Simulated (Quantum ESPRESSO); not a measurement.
The steps of a band-structure calculation for Ru (P1, 4 atoms in the cell) with Quantum ESPRESSO.

Method: PBE, SSSP 1.1.2 efficiency (PBE) pseudopotentials (plane waves; Quantum ESPRESSO).

Step 1 (scf):

```fortran
&control
  calculation = 'scf',
  prefix = 'ru',
  outdir = './out',
  pseudo_dir = './',
  verbosity = 'high',
  tprnfor = .true.,
  tstress = .true.,
/
&system
  ibrav = 0,
  nat = 4,
  ntyp = 1,
  ecutwfc = 60,
  occupations = 'smearing',
  smearing = 'marzari-vanderbilt',
  degauss = 0.0036749,
  nbnd = 44,
/
&electrons
  conv_thr = 1.0e-11,
/
ATOMIC_SPECIES
Ru   101.0700  Ru_ONCV_PBE-1.0.oncvpsp.upf
CELL_PARAMETERS angstrom
   2.6860800000     0.0000000000     0.0000000000
  -1.3430400000     2.3262140000     0.0000000000
   0.0000000000     0.0000000000     8.6424810000
ATOMIC_POSITIONS alat
Ru    0.0234285000   -0.0043621709    0.0174099300
Ru   -0.0137670000    0.0203134961    1.5958544770
Ru    0.0172235000    0.5828360839    0.8251682609
Ru    0.4731155000    0.2672390407    2.3878277190
K_POINTS automatic
8 8 2  0 0 0
```

Step 2 (bands):

```fortran
&control
  calculation = 'bands',
  prefix = 'ru',
  outdir = './out',
  pseudo_dir = './',
  verbosity = 'high',
/
&system
  ibrav = 0,
  nat = 4,
  ntyp = 1,
  ecutwfc = 60,
  occupations = 'smearing',
  smearing = 'marzari-vanderbilt',
  degauss = 0.0036749,
  nbnd = 44,
/
&electrons
  conv_thr = 1.0e-11,
  startingwfc = 'random',
  diago_thr_init = 1.0d-6,
/
ATOMIC_SPECIES
Ru   101.0700  Ru_ONCV_PBE-1.0.oncvpsp.upf
CELL_PARAMETERS angstrom
   2.6860800000     0.0000000000     0.0000000000
  -1.3430400000     2.3262140000     0.0000000000
   0.0000000000     0.0000000000     8.6424810000
ATOMIC_POSITIONS alat
Ru    0.0234285000   -0.0043621709    0.0174099300
Ru   -0.0137670000    0.0203134961    1.5958544770
Ru    0.0172235000    0.5828360839    0.8251682609
Ru    0.4731155000    0.2672390407    2.3878277190
K_POINTS crystal_b
12
  0.00000000   0.00000000   0.00000000  14  ! G
  0.50000000   0.00000000   0.00000000   8  ! M
  0.33333333   0.33333333   0.00000000  16  ! K
  0.00000000   0.00000000   0.00000000   4  ! G
  0.00000000   0.00000000   0.50000000  14  ! A
  0.50000000   0.00000000   0.50000000   8  ! L
  0.33333333   0.33333333   0.50000000  16  ! H
  0.00000000   0.00000000   0.50000000   1  ! A
  0.50000000   0.00000000   0.50000000   4  ! L
  0.50000000   0.00000000   0.00000000   1  ! M
  0.33333333   0.33333333   0.00000000   4  ! K
  0.33333333   0.33333333   0.50000000   1  ! H
```

Step 3 (bands.x):

```fortran
&bands
  prefix = 'ru',
  outdir = './out',
  filband = 'bands.dat',
  lsym = .false.,
/
```

Output of bands (abridged):

```
     Atomic positions and unit cell read from directory:
     ./out/ru.save/
     G-vector sticks info
     --------------------
     sticks:   dense  smooth     PW     G-vecs:    dense   smooth      PW
     Sum         433     433    127                22941    22941    3879

     bravais-lattice index     =            0
     lattice parameter (alat)  =       5.0760  a.u.
     unit-cell volume          =     364.4212 (a.u.)^3
   [... lines left out ...]

     Dense  grid:    22941 G-vectors     FFT dimensions: (  25,  25,  81)

     The potential is recalculated from file :
     ./out/ru.save/charge-density

     Band Structure Calculation
     Davidson diagonalization with overlap

     ethr =  1.00E-06,  avg # of iterations = 21.3

     End of band structure calculation

          k = 0.0000 0.0000 0.0000 (  2861 PWs)   bands (ev):

   -49.1184 -48.9708 -48.9060 -48.8311 -19.5833 -18.9932 -18.9250 -18.6777
   -18.6479 -18.5399 -18.5203 -18.4573 -18.4322 -18.3995 -18.3847 -18.3829
    16.0925  17.7516  17.9912  18.0748  21.0777  21.1447  21.1784  21.2268
    21.2533  21.3588  21.5872  21.8385  21.8814  21.9276  22.0716  23.1037
    23.3747  23.9505  24.0413  24.6374  24.7621  25.2768  25.4654  25.7978
    34.2150  38.2032  39.3081  40.3886

          k = 0.0357 0.0206 0.0000 (  2855 PWs)   bands (ev):

   -49.1164 -48.9694 -48.9045 -48.8301 -19.5789 -18.9952 -18.9278 -18.6848
   -18.6510 -18.5439 -18.5258 -18.4654 -18.4354 -18.4014 -18.3933 -18.3859
    16.1412  17.7948  18.0373  18.1195  20.9981  21.1060  21.1606  21.1915
    21.2767  21.3741  21.5440  21.8433  21.9174  21.9636  22.1174  23.0403
    23.3242  24.0092  24.0923  24.6557  24.7553  24.7877  25.4738  26.3592
    34.2040  38.2787  39.3895  40.4165

   [... 89 blocks of this kind left out ...]
```

Output of bands.x (abridged):

```
     Reading xml data from directory:

     ./out/ru.save/

     G-vector sticks info
     --------------------
     sticks:   dense  smooth     PW     G-vecs:    dense   smooth      PW
     Sum         433     433    127                22941    22941    3879

     Reading collected, re-writing distributed wavefunctions
     high-symmetry point:  0.0000 0.0000 0.0000   x coordinate   0.0000
     high-symmetry point:  0.5000 0.2887 0.0000   x coordinate   0.5774
     high-symmetry point:  0.3333 0.5774 0.0000   x coordinate   0.9107
     high-symmetry point:  0.0000 0.0000 0.0000   x coordinate   1.5774
     high-symmetry point:  0.0000 0.0000 0.1554   x coordinate   1.7327
     high-symmetry point:  0.5000 0.2887 0.1554   x coordinate   2.3101
     high-symmetry point:  0.3333 0.5774 0.1554   x coordinate   2.6434
     high-symmetry point:  0.0000 0.0000 0.1554   x coordinate   3.3101
     high-symmetry point:  0.5000 0.2887 0.1554   x coordinate   3.3101
     high-symmetry point:  0.5000 0.2887 0.0000   x coordinate   3.4655
     high-symmetry point:  0.3333 0.5774 0.0000   x coordinate   3.4655
     high-symmetry point:  0.3333 0.5774 0.1554   x coordinate   3.6209

     Plottable bands (eV) written to file bands.dat.gnu
     Bands written to file bands.dat

   JOB DONE.
```

The starting cell was generated: these elements placed on a structure prototype, without a prior relaxation; it need not be a known phase or ordering of this composition. Its atoms were displaced at random from the sites of space group no. 194. Spin polarisation is off.
